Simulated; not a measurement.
The parent structure is Zr in the hcp (Mg type) structure (space group P6_3/mmc, No. 194; a = 3.182 Å, c = 5.124 Å; relaxed with 0.1 eV smearing).

Structures relaxed with PBEsol (PAW; 420 eV plane waves; without spin-orbit coupling).

Base:

Simulated powder pattern, Cu Kα1, λ = 1.54056 Å (kinematic, ideal powder, no thermal factors, no anomalous dispersion; the 8 strongest lines at most, above 2 %, up to 2θ = 90°):

| 2θ (°) | I/Imax (%) | hkl |
|---|---|---|
| 32.46 | 24 | (100) |
| 35.00 | 26 | (002) |
| 37.01 | 100 | (101) |
| 48.47 | 15 | (102) |
| 57.90 | 18 | (110) |
| 64.09 | 19 | (103) |
| 69.48 | 20 | (112) |
| 70.74 | 15 | (201) |

Perturbation: the cell is scaled by 1.0100 in all directions; the atoms relax in the strained cell.

After the change:

Simulated powder pattern, Cu Kα1, λ = 1.54056 Å (kinematic, ideal powder, no thermal factors, no anomalous dispersion; the 8 strongest lines at most, above 2 %, up to 2θ = 90°):

```json
[
 {"2θ (°)": "32.13", "d (Å)": "2.784", "I/Imax (%)": "24", "hkl": "(100)"},
 {"2θ (°)": "34.64", "d (Å)": "2.587", "I/Imax (%)": "26", "hkl": "(002)"},
 {"2θ (°)": "36.63", "d (Å)": "2.451", "I/Imax (%)": "100", "hkl": "(101)"},
 {"2θ (°)": "47.96", "d (Å)": "1.895", "I/Imax (%)": "15", "hkl": "(102)"},
 {"2θ (°)": "57.28", "d (Å)": "1.607", "I/Imax (%)": "18", "hkl": "(110)"},
 {"2θ (°)": "63.38", "d (Å)": "1.466", "I/Imax (%)": "20", "hkl": "(103)"},
 {"2θ (°)": "68.70", "d (Å)": "1.365", "I/Imax (%)": "21", "hkl": "(112)"},
 {"2θ (°)": "69.93", "d (Å)": "1.344", "I/Imax (%)": "15", "hkl": "(201)"}
]
```

The indices refer to the base's conventional cell; one index is shown for lines that coincide.

Whether these cells are dynamically stable was not tested. The final runs are not spin-polarised.
